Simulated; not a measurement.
```xyz
19
Lattice="4.0508 -0.0001 0.0012 0.0000 4.0506 -0.0318 -0.3279 0.4627 27.0592" Properties=species:S:1:pos:R:3 pbc="T T T"
Al     0.0514     4.0846     3.9967
Al     2.0752     2.2902     1.1346
Al     0.0368     4.1367     9.7264
Al     2.0704     2.0922     6.8794
Al    -0.2278     4.1838    15.4437
Al     2.0646     2.1327    12.6094
As     0.0412     2.0520     2.5703
As     0.0442     2.1004     8.3194
As     2.0756     4.1068     5.4378
As     0.0288     2.1453    14.0663
As     2.0603     4.1469    11.1705
As     2.6490     2.3019    20.4659
As     0.7294     0.2737    17.7235
As     2.7440     2.2951    25.9273
As     0.6121     0.2914    23.1565
Sc     0.6156     0.2704    20.4775
Sc     2.7146     2.3013    17.8662
Sc     0.7254     0.2873    25.7628
Sc     2.6143     2.3248    23.1571
```

The first 11 atoms are the substrate (AlAs-zb), the rest the film (ScAs-rs).

Levels used, each named beside its values: PBE (plane waves to 420 eV, PAW); r2SCAN (plane waves to 500 eV, PAW). Geometries and values that name no level are of the first. Scalar-relativistic, without spin–orbit coupling; the runs are not spin-polarised; PBE gaps are too small against experiment. Its k-point mesh 8×8×1, Fermi–Dirac width 0.05 eV.

Q: Describe the bonding at the interfaces and give the barriers.

A: A periodic stack without vacuum, rock-salt ScAs (0 0 1) on zinc-blende AlAs (0 0 1) (film strained to the substrate, faces as cut): substrate slab Al6As5, film As4Sc4, surface cells [[1, 0], [1, 1]] and [[1, 0], [1, 1]], film strained by +4.5 and +4.5 %, faces Al/Al and AsSc/AsSc as cut (like faces can put a slab off its formula).
interface area: 16.4 Å²
period: 27.06 Å
gaps between the outermost planes at the two interfaces: 2.25 and 2.27 Å
Al–Sc contacts across the interfaces within 1.22 times the sum of covalent radii: 3, mean 3.26 Å
Al–As contacts across the interfaces within 1.22 times the sum of covalent radii: 2, mean 2.48 Å
hole barrier (PBE, at the middle of a substrate layer that carries a field): 1.07 eV
electron barrier (PBE, at the middle of a substrate layer that carries a field): 0.44 eV
hole barrier (r2SCAN on the PBE geometry, at the middle of a substrate layer that carries a field): 1.29 eV
electron barrier (r2SCAN on the PBE geometry, at the middle of a substrate layer that carries a field): 0.56 eV
slope of the mean potential energy in the substrate: -3.5 MV/cm × e
